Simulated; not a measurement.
Start of a relaxation of (CaO)8/(CdO)4 rock salt (001) superlattice on CaO:

```
CELL_PARAMETERS angstrom
      3.41619     0.00000     0.00000
      0.00000     3.41619     0.00000
      0.00000     0.00000    28.78379
ATOMIC_POSITIONS crystal
  Ca 0.00000 0.00000 0.00000
  O  0.50000 0.50000 0.00000
  Ca 0.50000 0.50000 0.08392
  O  0.00000 0.00000 0.08392
  Ca 0.00000 0.00000 0.16785
  O  0.50000 0.50000 0.16785
  Ca 0.50000 0.50000 0.25177
  O  0.00000 0.00000 0.25177
  Ca 0.00000 0.00000 0.33569
  O  0.50000 0.50000 0.33569
  Ca 0.50000 0.50000 0.41961
  O  0.00000 0.00000 0.41961
  Ca 0.00000 0.00000 0.50354
  O  0.50000 0.50000 0.50354
  Ca 0.50000 0.50000 0.58746
  O  0.00000 0.00000 0.58746
  Cd 0.00000 0.00000 0.67050
  O  0.50000 0.50000 0.67050
  Cd 0.50000 0.50000 0.75265
  O  0.00000 0.00000 0.75265
  Cd 0.00000 0.00000 0.83481
  O  0.50000 0.50000 0.83481
  Cd 0.50000 0.50000 0.91696
  O  0.00000 0.00000 0.91696
```

Level of theory: PBE (plane waves to 420 eV, PAW). Spin–orbit coupling is left out. Its k-point mesh 9×9×1, Fermi–Dirac width 0.01 eV.

Held fixed: cell quantities a, b, angles; free forces relaxed under 0.02 eV/Å.

Question: What does it relax into, and how much energy is released?

Answer: The energy falls by 0.029 eV, and the end has space group P4/nmm, which the start had and the run cannot lower.

```
CELL_PARAMETERS angstrom
      3.41619     0.00000     0.00000
      0.00000     3.41619     0.00000
      0.00000     0.00000    28.69273
ATOMIC_POSITIONS crystal
  Ca 0.00000 0.00000 0.99833
  O  0.50000 0.50000 0.00018
  Ca 0.50000 0.50000 0.08342
  O  0.00000 0.00000 0.08326
  Ca 0.00000 0.00000 0.16746
  O  0.50000 0.50000 0.16752
  Ca 0.50000 0.50000 0.25165
  O  0.00000 0.00000 0.25164
  Ca 0.00000 0.00000 0.33581
  O  0.50000 0.50000 0.33582
  Ca 0.50000 0.50000 0.42000
  O  0.00000 0.00000 0.41994
  Ca 0.00000 0.00000 0.50404
  O  0.50000 0.50000 0.50420
  Ca 0.50000 0.50000 0.58913
  O  0.00000 0.00000 0.58728
  Cd 0.00000 0.00000 0.67110
  O  0.50000 0.50000 0.67117
  Cd 0.50000 0.50000 0.75284
  O  0.00000 0.00000 0.75262
  Cd 0.00000 0.00000 0.83462
  O  0.50000 0.50000 0.83484
  Cd 0.50000 0.50000 0.91636
  O  0.00000 0.00000 0.91629
```
